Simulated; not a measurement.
## Mg2Ge, response to strain

Take Mg$_{2}$Ge in the anti-fluorite structure (space group Fm-3m, No. 225; a = 6.4212 Å) as the base. Axes: x, y, z lie along the cube axes.

Strains are applied to the cell and any free atomic positions relax; under biaxial strain the out-of-plane vector relaxes too.

All numbers come from DFT with PBE, PAW potentials and a 420 eV plane-wave cutoff, spin-orbit coupling left out, earlier PAW set.

Q: Only one of these keeps a band gap. Which?
A) tensor shear ε_yz = +3.92 %
B) isotropic strain −0.13 %
C) biaxial strain −1.75 %, plane normal [110], relaxed out of plane

A: B, isotropic strain −0.13 %. Computed: isotropic strain −0.13 %: 0.16 eV; tensor shear ε_yz = +3.92 %: zero; biaxial strain −1.75 %, plane normal [110], relaxed out of plane: zero

The mesh was chosen for an insulator and is coarse for the gapless case. Whether these cells are dynamically stable was not tested. All final runs are without spin polarisation. The zero or small gap of Mg2Ge can change with the level of theory.
